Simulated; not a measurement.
# C under a change: C → Au

The parent structure is C in the diamond structure (space group Fd-3m, No. 227; a = 3.572 Å).

Perturbation: every C is replaced by Au; the structure is relaxed again.

Method: plane-wave PAW DFT at the PBE level (unnamed code 420 eV), without spin-orbit coupling, earlier PAW set. Settings: 13×13×13 k-points, 0.05 eV Fermi–Dirac smearing, for the changed cell.

```json
[
 {"quantity": "volume per atom", "base": "5.70 Å³", "changed": "29.25 Å³", "shift": "+23.55 Å³"},
 {"quantity": "density", "base": "3.50 g/cm³", "changed": "11.18 g/cm³", "shift": "+7.68 g/cm³"},
 {"quantity": "space group", "base": "Fd-3m (No. 227)", "changed": "Fd-3m (No. 227)", "shift": "–"},
 {"quantity": "shortest interatomic distance", "base": "1.547 Å", "changed": "2.668 Å", "shift": "+1.1217 Å"},
 {"quantity": "band gap", "base": "4.13 eV", "changed": "zero", "shift": "–"}
]
```

Final structure:

```yaml
crystal:
  lattice:
    - [0.00000, 3.08103, 3.08103]
    - [3.08103, 0.00000, 3.08103]
    - [3.08103, 3.08103, 0.00000]
  atoms:
    - { symbol: Au, position: [0.00000, 0.00000, 0.00000] }
    - { symbol: Au, position: [0.25000, 0.25000, 0.25000] }
```

Cost of the whole job for the changed cell (relaxation, final SCF and bands): about 70 core-seconds (a rough figure).

No phonon test of stability was made. As relaxed here, Au is a hypothetical phase, not in the database extracts checked.
